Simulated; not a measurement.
A set of related cells and their Bader charge of Pd.

Cell A: a slab of Cu (fcc, Fm-3m) cut along (111), 47 atoms, hexagonal cell of 7.70 Å (51.3 Å²), symmetry Cm within 0.02 Å, 10.3 Å thick under 16 Å of vacuum, in-plane vectors held at the crystal's; planes from bottom to top: Cu9 × 4 | Cu8Pd | H2, its two faces unlike (dipole correction applied); added, foreign or displaced atoms, above the top plane and within the planes: H2Pd bound through Pd to 9 Cu at 2.61–2.70 Å; spin state with PBE: run without spin, k-point mesh 6×6×1.
```yaml
crystal:
  lattice:
    - [7.69821, 0.00000, 0.00000]
    - [3.84911, 6.66685, 0.00000]
    - [0.00000, 0.00000, 26.25165]
  atoms:
    - { symbol: Cu, position: [0.88857, 0.22244, 0.30599] }
    - { symbol: Cu, position: [0.22225, 0.22218, 0.30587] }
    - { symbol: Cu, position: [0.55566, 0.22244, 0.30599] }
    - { symbol: Cu, position: [0.88882, 0.55558, 0.30594] }
    - { symbol: Cu, position: [0.22227, 0.55558, 0.30594] }
    - { symbol: Cu, position: [0.55567, 0.55533, 0.30598] }
    - { symbol: Cu, position: [0.88881, 0.88905, 0.30594] }
    - { symbol: Cu, position: [0.22226, 0.88902, 0.30588] }
    - { symbol: Cu, position: [0.55539, 0.88902, 0.30588] }
    - { symbol: Cu, position: [0.00021, 0.99980, 0.38494] }
    - { symbol: Cu, position: [0.33332, 0.00003, 0.38518] }
    - { symbol: Cu, position: [0.66666, 0.99980, 0.38494] }
    - { symbol: Cu, position: [0.00022, 0.33337, 0.38494] }
    - { symbol: Cu, position: [0.33307, 0.33337, 0.38494] }
    - { symbol: Cu, position: [0.66665, 0.33336, 0.38506] }
    - { symbol: Cu, position: [0.99997, 0.66672, 0.38504] }
    - { symbol: Cu, position: [0.33309, 0.66690, 0.38494] }
    - { symbol: Cu, position: [0.66667, 0.66690, 0.38494] }
    - { symbol: Cu, position: [0.10997, 0.11169, 0.46428] }
    - { symbol: Cu, position: [0.44501, 0.11169, 0.46428] }
    - { symbol: Cu, position: [0.77779, 0.11109, 0.46398] }
    - { symbol: Cu, position: [0.11119, 0.44428, 0.46416] }
    - { symbol: Cu, position: [0.44442, 0.44443, 0.46398] }
    - { symbol: Cu, position: [0.77781, 0.44443, 0.46398] }
    - { symbol: Cu, position: [0.11119, 0.77783, 0.46415] }
    - { symbol: Cu, position: [0.44506, 0.77655, 0.46426] }
    - { symbol: Cu, position: [0.77765, 0.77783, 0.46415] }
    - { symbol: Cu, position: [0.88669, 0.22339, 0.54407] }
    - { symbol: Cu, position: [0.22223, 0.22220, 0.54296] }
    - { symbol: Cu, position: [0.55659, 0.22339, 0.54407] }
    - { symbol: Cu, position: [0.88866, 0.55523, 0.54331] }
    - { symbol: Cu, position: [0.22278, 0.55523, 0.54331] }
    - { symbol: Cu, position: [0.55666, 0.55335, 0.54407] }
    - { symbol: Cu, position: [0.88855, 0.88956, 0.54331] }
    - { symbol: Cu, position: [0.22232, 0.88890, 0.54290] }
    - { symbol: Cu, position: [0.55545, 0.88890, 0.54290] }
    - { symbol: Cu, position: [0.00533, 0.99493, 0.62219] }
    - { symbol: Cu, position: [0.33338, 0.99991, 0.62191] }
    - { symbol: Cu, position: [0.66640, 0.99493, 0.62219] }
    - { symbol: Cu, position: [0.00513, 0.33346, 0.62233] }
    - { symbol: Cu, position: [0.32808, 0.33346, 0.62233] }
    - { symbol: Pd, position: [0.66655, 0.33356, 0.63051] }
    - { symbol: Cu, position: [0.99986, 0.66695, 0.62224] }
    - { symbol: Cu, position: [0.32779, 0.67205, 0.62221] }
    - { symbol: Cu, position: [0.66683, 0.67205, 0.62221] }
    - { symbol: H, position: [0.61334, 0.33224, 0.69813] }
    - { symbol: H, position: [0.72109, 0.33224, 0.69813] }
```

Cell B: a slab of Cu (fcc, Fm-3m) cut along (111), 47 atoms, hexagonal cell of 7.70 Å (51.3 Å²), symmetry Cm within 0.02 Å, 9.3 Å thick under 16 Å of vacuum, in-plane vectors held at the crystal's; planes from bottom to top: Cu9 × 4 | Cu8Pd | H2, its two faces unlike (dipole correction applied); added, foreign or displaced atoms, above the top plane and within the planes: Pd bound to 9 Cu at 2.60–2.70 Å, and two separate H atoms (dissociated H2) in hollows beside it, each bound to Pd and two Cu; spin state with PBE: run without spin, k-point mesh 6×6×1.
```
CELL_PARAMETERS angstrom
      7.69821     0.00000     0.00000
      3.84911     6.66685     0.00000
      0.00000     0.00000    25.34692
ATOMIC_POSITIONS crystal
  Cu 0.88877 0.22267 0.31702
  Cu 0.22226 0.22268 0.31662
  Cu 0.55591 0.22257 0.31705
  Cu 0.88905 0.55571 0.31681
  Cu 0.22245 0.55555 0.31663
  Cu 0.55600 0.55544 0.31702
  Cu 0.88888 0.88912 0.31663
  Cu 0.22242 0.88909 0.31660
  Cu 0.55601 0.88893 0.31662
  Cu 0.00074 0.99952 0.39861
  Cu 0.33354 0.00020 0.39845
  Cu 0.66634 0.00022 0.39862
  Cu 0.00021 0.33350 0.39872
  Cu 0.33355 0.33300 0.39862
  Cu 0.66682 0.33349 0.39897
  Cu 0.00024 0.66691 0.39865
  Cu 0.33286 0.66741 0.39861
  Cu 0.66683 0.66688 0.39872
  Cu 0.11154 0.11113 0.48076
  Cu 0.44430 0.11097 0.48122
  Cu 0.77836 0.11043 0.48045
  Cu 0.11154 0.44448 0.48061
  Cu 0.44376 0.44502 0.48045
  Cu 0.77809 0.44476 0.48068
  Cu 0.11088 0.77755 0.48107
  Cu 0.44447 0.77821 0.48076
  Cu 0.77781 0.77821 0.48061
  Cu 0.88910 0.22211 0.56245
  Cu 0.22101 0.22348 0.56345
  Cu 0.55611 0.22278 0.56222
  Cu 0.88920 0.55587 0.56231
  Cu 0.22370 0.55362 0.56320
  Cu 0.55545 0.55576 0.56245
  Cu 0.88695 0.89037 0.56320
  Cu 0.22210 0.88877 0.56282
  Cu 0.55682 0.88768 0.56345
  Cu 0.00487 0.99471 0.64497
  Cu 0.33138 0.99804 0.64443
  Cu 0.66446 0.99607 0.64625
  Cu 0.00357 0.33424 0.64597
  Cu 0.32940 0.33112 0.64625
  Pd 0.66595 0.33261 0.65129
  Cu 0.00094 0.66760 0.64393
  Cu 0.32804 0.67154 0.64497
  Cu 0.66758 0.67024 0.64597
  H  0.78477 0.45144 0.68461
  H  0.54832 0.21498 0.68535
```

Cell C: a slab of Cu (fcc, Fm-3m) cut along (111), 47 atoms, hexagonal cell of 7.70 Å (51.3 Å²), symmetry P3m1 within 0.02 Å, 11.6 Å thick under 16 Å of vacuum, in-plane vectors held at the crystal's; planes from bottom to top: Cu9 × 4 | Cu8Pd | C | O; added, foreign or displaced atoms, above the top plane and within the planes: PdCO bound through Pd to 9 Cu at 2.62–2.75 Å; spin state with PBE: run without spin, k-point mesh 6×6×1.
```yaml
crystal:
  lattice:
    - [7.69821, 0.00000, 0.00000]
    - [3.84911, 6.66685, 0.00000]
    - [0.00000, 0.00000, 27.50822]
  atoms:
    - { symbol: Cu, position: [0.88846, 0.22244, 0.29187] }
    - { symbol: Cu, position: [0.22219, 0.22229, 0.29160] }
    - { symbol: Cu, position: [0.55577, 0.22244, 0.29187] }
    - { symbol: Cu, position: [0.88881, 0.55547, 0.29174] }
    - { symbol: Cu, position: [0.22238, 0.55547, 0.29174] }
    - { symbol: Cu, position: [0.55577, 0.55512, 0.29187] }
    - { symbol: Cu, position: [0.88881, 0.88905, 0.29174] }
    - { symbol: Cu, position: [0.22219, 0.88886, 0.29160] }
    - { symbol: Cu, position: [0.55562, 0.88886, 0.29160] }
    - { symbol: Cu, position: [0.00029, 0.99971, 0.36719] }
    - { symbol: Cu, position: [0.33333, 0.00000, 0.36717] }
    - { symbol: Cu, position: [0.66667, 0.99971, 0.36719] }
    - { symbol: Cu, position: [0.00029, 0.33334, 0.36719] }
    - { symbol: Cu, position: [0.33304, 0.33334, 0.36719] }
    - { symbol: Cu, position: [0.66667, 0.33333, 0.36736] }
    - { symbol: Cu, position: [0.00000, 0.66667, 0.36726] }
    - { symbol: Cu, position: [0.33304, 0.66696, 0.36719] }
    - { symbol: Cu, position: [0.66667, 0.66696, 0.36719] }
    - { symbol: Cu, position: [0.11032, 0.11151, 0.44288] }
    - { symbol: Cu, position: [0.44484, 0.11151, 0.44288] }
    - { symbol: Cu, position: [0.77784, 0.11099, 0.44260] }
    - { symbol: Cu, position: [0.11115, 0.44436, 0.44286] }
    - { symbol: Cu, position: [0.44432, 0.44450, 0.44260] }
    - { symbol: Cu, position: [0.77784, 0.44450, 0.44260] }
    - { symbol: Cu, position: [0.11115, 0.77782, 0.44286] }
    - { symbol: Cu, position: [0.44484, 0.77699, 0.44288] }
    - { symbol: Cu, position: [0.77769, 0.77782, 0.44286] }
    - { symbol: Cu, position: [0.88629, 0.22352, 0.51894] }
    - { symbol: Cu, position: [0.22221, 0.22225, 0.51808] }
    - { symbol: Cu, position: [0.55686, 0.22352, 0.51894] }
    - { symbol: Cu, position: [0.88846, 0.55512, 0.51838] }
    - { symbol: Cu, position: [0.22308, 0.55512, 0.51838] }
    - { symbol: Cu, position: [0.55686, 0.55295, 0.51894] }
    - { symbol: Cu, position: [0.88846, 0.88975, 0.51838] }
    - { symbol: Cu, position: [0.22221, 0.88888, 0.51808] }
    - { symbol: Cu, position: [0.55558, 0.88888, 0.51808] }
    - { symbol: Cu, position: [0.00511, 0.99471, 0.59373] }
    - { symbol: Cu, position: [0.33333, 0.00000, 0.59333] }
    - { symbol: Cu, position: [0.66685, 0.99471, 0.59373] }
    - { symbol: Cu, position: [0.00511, 0.33351, 0.59373] }
    - { symbol: Cu, position: [0.32805, 0.33351, 0.59373] }
    - { symbol: Pd, position: [0.66667, 0.33333, 0.60343] }
    - { symbol: Cu, position: [0.00000, 0.66667, 0.59360] }
    - { symbol: Cu, position: [0.32805, 0.67177, 0.59373] }
    - { symbol: Cu, position: [0.66685, 0.67177, 0.59373] }
    - { symbol: C, position: [0.66667, 0.33333, 0.67280] }
    - { symbol: O, position: [0.66667, 0.33333, 0.71459] }
```

Plane-wave PAW calculations with the program, its PAW set soft_1, cutoff 420 eV. The structures are at rest with PBE, within the held lattices. Neutral cells; Fermi-Dirac smearing of at most 0.10 eV in the solids, energies taken to zero width. Larger cells are relaxed from a start prepared with the learned potential CHGNet, on a coarser mesh till forces fall under 0.03 eV/Å, which some starts already meet. No structure search was made; lower ones may exist. No Hubbard U is applied. No correction for cell size. A dispersion term ran beside these levels; it doesn't touch the electrons. Electrons of density maxima off the nuclei are shared among the atoms. Mean over the atoms, with the range where they differ; positive means electrons lost.

Q: Predict the Bader charge of Pd (e) of each cell with PBE.

A: 
```
system    PBE
------  -----
A       -0.28
B       -0.21
C       -0.19
```

With PBE the value is lowest for A and highest for C.
